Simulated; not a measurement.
Start from ZnSiP2 in the chalcopyrite structure (space group I-42d, No. 122; a = 5.419 Å, c = 10.539 Å).

Now apply this change: cell and atoms relaxed at a pressure of 4.2 GPa.

Levels (PAW): PBE (420 eV, without spin-orbit coupling); r2SCAN (500 eV, scalar-relativistic without spin-orbit coupling); HSE06 (420 eV, spin-orbit coupling left out); PBE+SOC (420 eV, noncollinear with spin-orbit coupling).

One geometry, relaxed with PBE, under each level:

The valence-band top lists the three highest levels at Γ (Kramers pairs under SOC), from the VBM.

| level | band gap | lowest conduction level above the VBM at special points | valence-band top at Γ | electron mass | hole mass | pressure |
|---|---|---|---|---|---|---|
| PBE | 1.25 eV | Γ 1.25 eV; M 1.47 eV; S 1.62 eV; S₀ 1.62 eV | 0.00, -0.13, -0.13 eV | 1.4 mₑ along c, 0.25 mₑ across (at Γ) | 0.18 mₑ along c, 0.37 mₑ across (at Γ) | 42.0 kbar |
| r2SCAN | 1.50 eV | Γ 1.50 eV; M 1.72 eV; S 1.87 eV; S₀ 1.87 eV | – | – | – | 22.3 kbar |
| HSE06 | ? | ? | – | – | – | – |
| PBE+SOC | 1.25 eV | Γ 1.25 eV; M 1.47 eV; S 1.61 eV; S₀ 1.61 eV | 0.00, -0.12, -0.16 eV | 1.4 mₑ along c, 0.25 mₑ across (at Γ) | 0.18 mₑ along c, 0.37 mₑ across (at Γ) | 41.9 kbar |

Question: Give the withheld HSE06 results.

Answer: 
- HSE06, band gap: 1.92 eV
- HSE06, lowest conduction level above the VBM at special points: Γ 1.92 eV; M 2.15 eV; S 2.36 eV

Single points use the geometry relaxed with PBE. Their cutoffs differ, which shifts pressures a little. Differences between runs with and without spin-orbit coupling are approximate. Load acts through the strain it causes; cell and atoms are relaxed under it. Effective masses come from finite differences of ±0.01 Å⁻¹. No phonon test of stability was made.
